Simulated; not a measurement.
This concerns the energy of configuration A over configuration B. The value is E(A) − E(B).

Cell A: a slab of Al2O3 (corundum, R-3c) cut along (0001), 106 atoms, hexagonal cell of 9.56 Å (79.1 Å²), symmetry P1 within 0.02 Å, 11.0 Å thick under 16 Å of vacuum, in-plane vectors held at the crystal's; planes from bottom to top: Al4O12 | Al8 | O12 | Al8 | O12 | Al8 | H7O12 | H5 | H2 | H9O6 | H, its two faces unlike (dipole correction applied); added, foreign or displaced atoms, above the top plane and within the planes: four times Al bound to 3 O at 1.70 Å; four times H bound to 1 O at 0.98 Å; five times H bound to 1 O at 0.97 Å; three times H bound to 1 O at 0.99 Å; H2O with no bond to the solid, its nearest contact O···O 2.76 Å; H2O with no bond to the solid, its nearest contact H···O 1.75 Å and others; spin state with PBE: run without spin, k-point mesh 3×3×1.
```
CELL_PARAMETERS angstrom
      9.55957     0.00000     0.00000
     -4.77978     8.27883     0.00000
      0.00000     0.00000    26.63858
ATOMIC_POSITIONS crystal
  O  0.13823 0.99123 0.57868
  O  0.46267 0.17185 0.57762
  O  0.28690 0.30138 0.57882
  Al 0.13803 0.33012 0.54496
  Al 0.29992 0.15789 0.53223
  O  0.29251 0.48333 0.49638
  O  0.98392 0.33112 0.49679
  O  0.13493 0.17298 0.49743
  Al 0.96974 0.99584 0.46466
  Al 0.13618 0.32890 0.44720
  O  0.12527 0.99532 0.41421
  O  0.97018 0.15171 0.41419
  O  0.31301 0.33999 0.41370
  Al 0.30271 0.16221 0.37595
  Al 0.96962 0.99581 0.36609
  O  0.45634 0.32377 0.33238
  O  0.14102 0.15402 0.33276
  O  0.31079 0.00874 0.33258
  Al 0.13621 0.32891 0.32881
  H  0.19331 0.01488 0.61140
  H  0.49085 0.08721 0.57838
  H  0.39478 0.38071 0.58956
  O  0.15092 0.50397 0.57654
  O  0.47243 0.66954 0.57763
  O  0.29418 0.80461 0.57830
  Al 0.13792 0.82393 0.54472
  Al 0.30531 0.66103 0.53086
  O  0.29072 0.98212 0.49701
  O  0.98275 0.82910 0.49688
  O  0.13718 0.67347 0.49615
  Al 0.96949 0.49548 0.46413
  Al 0.13636 0.82890 0.44709
  O  0.12523 0.49484 0.41376
  O  0.97019 0.65173 0.41389
  O  0.31380 0.84035 0.41392
  Al 0.30280 0.66227 0.37583
  Al 0.96959 0.49562 0.36568
  O  0.45645 0.82412 0.33248
  O  0.14121 0.65429 0.33256
  O  0.31098 0.50892 0.33230
  Al 0.13605 0.82899 0.32865
  H  0.20081 0.53459 0.60925
  H  0.50084 0.58452 0.57288
  H  0.40422 0.89095 0.58400
  O  0.63766 0.00127 0.57663
  O  0.96173 0.17899 0.58024
  O  0.79678 0.32404 0.57501
  Al 0.63255 0.33055 0.54308
  Al 0.80497 0.16827 0.53247
  O  0.78888 0.48402 0.49574
  O  0.47976 0.32836 0.49604
  O  0.63709 0.17553 0.49605
  Al 0.47013 0.99610 0.46423
  Al 0.63583 0.32854 0.44640
  O  0.62517 0.99527 0.41384
  O  0.46970 0.15125 0.41380
  O  0.81394 0.34041 0.41384
  Al 0.80302 0.16245 0.37600
  Al 0.46944 0.99566 0.36569
  O  0.95633 0.32378 0.33259
  O  0.64128 0.15438 0.33260
  O  0.81107 0.00878 0.33281
  Al 0.63626 0.32907 0.32814
  H  0.65674 0.01239 0.61290
  H  0.98013 0.08913 0.58547
  H  0.79895 0.30732 0.61133
  O  0.63389 0.50039 0.57607
  O  0.96028 0.66114 0.57705
  O  0.79661 0.81090 0.57782
  Al 0.64354 0.83535 0.54354
  Al 0.80239 0.66162 0.53059
  O  0.79227 0.98735 0.49726
  O  0.48343 0.82970 0.49639
  O  0.63754 0.67578 0.49580
  Al 0.46980 0.49522 0.46362
  Al 0.63566 0.82886 0.44652
  O  0.62456 0.49486 0.41350
  O  0.47001 0.65155 0.41361
  O  0.81395 0.84075 0.41426
  Al 0.80295 0.66242 0.37594
  Al 0.46946 0.49569 0.36531
  O  0.95640 0.82415 0.33286
  O  0.64159 0.65475 0.33247
  O  0.81098 0.50883 0.33253
  Al 0.63626 0.82932 0.32820
  H  0.68005 0.52355 0.61017
  H  0.96078 0.55837 0.57587
  H  0.91087 0.89036 0.58258
  O  0.83702 0.29929 0.67673
  H  0.81673 0.50969 0.67857
  H  0.92809 0.28566 0.66759
  O  0.80919 0.60275 0.66694
  H  0.64661 0.67667 0.67485
  H  0.88655 0.64635 0.63828
  O  0.54150 0.67189 0.67661
  H  0.42810 0.45835 0.69492
  H  0.51392 0.67629 0.64064
  O  0.37809 0.34716 0.70882
  H  0.33648 0.15453 0.68365
  H  0.42189 0.36308 0.74249
  O  0.29916 0.03912 0.67629
  H  0.47323 0.99139 0.68046
  H  0.21227 0.97943 0.70005
  O  0.57697 0.99233 0.68085
  H  0.74888 0.18875 0.68477
  H  0.55539 0.88194 0.68757
```

Cell B: a slab of Al2O3 (corundum, R-3c) cut along (0001), 106 atoms, hexagonal cell of 9.56 Å (79.1 Å²), symmetry P1 within 0.02 Å, 9.8 Å thick under 17 Å of vacuum, in-plane vectors held at the crystal's; planes from bottom to top: Al4O12 | Al8 | O12 | Al8 | O12 | Al8 | H12O12 | H3 | H9O6, its two faces unlike (dipole correction applied); added, foreign or displaced atoms, above the top plane and within the planes: four times Al bound to 3 O at 1.70 Å; two times H bound to 1 O at 0.99 Å; six times H bound to 1 O at 0.98 Å; three times H bound to 1 O at 0.97 Å; H bound to 1 O at 0.96 Å; H2O with no bond to the solid, its nearest contact O···O 2.82 Å and others; spin state with PBE: run without spin, k-point mesh 3×3×1.
```
CELL_PARAMETERS angstrom
      9.55957     0.00000     0.00000
     -4.77978     8.27883     0.00000
      0.00000     0.00000    26.63858
ATOMIC_POSITIONS crystal
  O  0.14283 0.99359 0.57904
  O  0.46780 0.16511 0.57738
  O  0.30084 0.30721 0.57944
  Al 0.14670 0.33160 0.54497
  Al 0.30576 0.15585 0.53246
  O  0.30002 0.48460 0.49736
  O  0.99112 0.33149 0.49720
  O  0.14267 0.17365 0.49768
  Al 0.97632 0.99583 0.46515
  Al 0.14277 0.32921 0.44762
  O  0.13161 0.99510 0.41484
  O  0.97690 0.15182 0.41471
  O  0.31969 0.34030 0.41435
  Al 0.30931 0.16222 0.37661
  Al 0.97621 0.99583 0.36665
  O  0.46307 0.32387 0.33310
  O  0.14774 0.15408 0.33335
  O  0.31742 0.00878 0.33327
  Al 0.14284 0.32893 0.32928
  H  0.19263 0.01421 0.61268
  H  0.49360 0.07860 0.57458
  H  0.41577 0.38897 0.58128
  O  0.15870 0.50361 0.57716
  O  0.47959 0.67614 0.57939
  O  0.29440 0.80390 0.57947
  Al 0.13973 0.82304 0.54576
  Al 0.31308 0.66364 0.53260
  O  0.29585 0.98113 0.49747
  O  0.98791 0.82856 0.49764
  O  0.14338 0.67390 0.49766
  Al 0.97642 0.49616 0.46513
  Al 0.14310 0.82897 0.44794
  O  0.13216 0.49553 0.41458
  O  0.97680 0.65172 0.41487
  O  0.32027 0.84022 0.41466
  Al 0.30945 0.66241 0.37654
  Al 0.97628 0.49567 0.36655
  O  0.46296 0.82413 0.33314
  O  0.14772 0.65432 0.33335
  O  0.31752 0.50894 0.33297
  Al 0.14271 0.82903 0.32934
  H  0.20160 0.52996 0.61081
  H  0.50696 0.59033 0.57674
  H  0.38918 0.88177 0.59742
  O  0.64989 0.00531 0.57638
  O  0.97269 0.17980 0.58011
  O  0.80496 0.32483 0.57608
  Al 0.63871 0.32723 0.54361
  Al 0.81409 0.16880 0.53321
  O  0.79488 0.48336 0.49671
  O  0.48567 0.32733 0.49666
  O  0.64454 0.17554 0.49649
  Al 0.47646 0.99584 0.46493
  Al 0.64256 0.32848 0.44701
  O  0.63171 0.99516 0.41441
  O  0.47620 0.15115 0.41448
  O  0.82072 0.34059 0.41452
  Al 0.80964 0.16251 0.37665
  Al 0.47609 0.99571 0.36636
  O  0.96313 0.32402 0.33331
  O  0.64793 0.15451 0.33326
  O  0.81770 0.00886 0.33338
  Al 0.64303 0.32926 0.32882
  H  0.66374 0.01507 0.61268
  H  0.99036 0.08926 0.58485
  H  0.80148 0.30222 0.61208
  O  0.63495 0.49552 0.57654
  O  0.96173 0.66130 0.57847
  O  0.80054 0.80922 0.57857
  Al 0.64984 0.83684 0.54415
  Al 0.80645 0.66032 0.53140
  O  0.79929 0.98716 0.49757
  O  0.48982 0.83014 0.49710
  O  0.64291 0.67525 0.49666
  Al 0.47616 0.49516 0.46433
  Al 0.64220 0.82889 0.44722
  O  0.63116 0.49492 0.41429
  O  0.47666 0.65166 0.41425
  O  0.82031 0.84057 0.41484
  Al 0.80955 0.66247 0.37669
  Al 0.47608 0.49581 0.36601
  O  0.96302 0.82405 0.33353
  O  0.64820 0.65472 0.33315
  O  0.81773 0.50898 0.33335
  Al 0.64283 0.82932 0.32902
  H  0.67790 0.51395 0.61096
  H  0.96230 0.55855 0.57821
  H  0.91440 0.88966 0.58321
  O  0.79962 0.30770 0.68198
  H  0.79395 0.40863 0.68368
  H  0.90929 0.33781 0.69135
  O  0.79910 0.59453 0.66976
  H  0.73122 0.64405 0.67622
  H  0.87336 0.65385 0.64172
  O  0.55404 0.68329 0.68102
  H  0.46571 0.57276 0.68892
  H  0.53331 0.69347 0.64510
  O  0.29530 0.35618 0.68189
  H  0.28393 0.32838 0.64573
  H  0.29925 0.26452 0.69641
  O  0.26541 0.02440 0.67918
  H  0.36080 0.00985 0.67868
  H  0.18405 0.93140 0.69749
  O  0.54360 0.98548 0.67695
  H  0.63397 0.08785 0.68934
  H  0.55177 0.89495 0.69118
```

All numbers come from an electronic-structure code, plane waves with PAW, the program's default PAW set, cutoff 420 eV, 500 eV for r2SCAN. The structures are at rest with PBE+D3(BJ), within the held lattices; other levels are single points on them. HSE06 runs on coarser k-point meshes, mended by the PBE difference between the two meshes. Neutral cells; Fermi-Dirac smearing of at most 0.05 eV in the solids, energies taken to zero width. The lattices are those relaxed with PBE+D3(BJ), so at other levels the solids can be strained, which adds to the spread. Larger cells are relaxed on a coarser mesh till forces fall under 0.03 eV/Å, which some starts already meet. A dispersion term (D3(BJ), or D4 for r2SCAN) was computed beside these levels and is taken off wherever the name lacks it. The PAW files were made for PBE and serve at the other functionals too. Space groups of crystals are read within 0.01 Å. No zero-point or thermal terms. The structures are the rest points that the relaxations reached, not proven lowest. No correction for cell size.

**Question.** Predict the value from r2SCAN.

**Answer.** 0.11 eV for A less B, so B lies lower.

**Question.** How does the value move with the functional?

**Answer.** 
```tsv
Functional	value (eV)	less r2SCAN
PBE	0.08	-0.03
PBE+D3(BJ)	0.11	0.00
r2SCAN+D4	0.12	0.01
HSE06	0.09	-0.02
```

The levels shown span only 0.04 eV, too little to tell them apart.
